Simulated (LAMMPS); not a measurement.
Consider a symmetric tilt boundary about [001] in W (bcc), boundary plane (510) of one grain on (5-10) of the other (0 K).

Model: classical force field (static), pair style eam/alloy, file W_zhou.eam.alloy; code LAMMPS.

```
Item                                                        Result
------------------------------------  ----------------------------
boundary energy (lowest found)                           1.97 J/m²
excess volume                                               0.47 Å
Σ                                                               13
rotation about the axis                                    22.62 °
disorientation (full cubic symmetry)                       22.62 °
largest excess energy of an atom                           0.68 eV
lattice constant at 0 K                                    3.165 Å
cost                                  very roughly 40 core-seconds
```

Potential: file W_zhou.eam.alloy of the LAMMPS distribution; its header cites Zhou et al, Acta Mater, 49, 4005 (2001).
